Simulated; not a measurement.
**BaHfO3, response to strain**

Base system: BaHfO₃ in the cubic perovskite structure (space group Pm-3m, No. 221; a = 4.2062 Å). Axes: x, y, z lie along the cube axes.

Strains are applied to the cell and any free atomic positions relax; under biaxial strain the out-of-plane vector relaxes too.

The values are results of DFT with PBE, PAW potentials and a 420 eV plane-wave cutoff, no spin-orbit coupling, not measurements.

| biaxial strain, plane normal [001], relaxed out of plane (%) | out-of-plane strain (%) |
|---|---|
| -3 | 1.69 |
| -2.4 | 1.33 |
| -1.8 | 0.97 |
| -1.2 | 0.64 |
| -0.6 | ? |
| 0 | 0.00 |

**Question.** Fit ε⊥ = −νε + γε² (strains in %) to the rows shown and predict the withheld row.

**Answer.** Least squares on the printed values gives ν = 0.51 (the biaxial Poisson response) and γ = 0.018 (largest residual 0.01 %); this predicts 0.31 %, and the run gives 0.31 %, in agreement.

Whether these cells are dynamically stable was not tested.
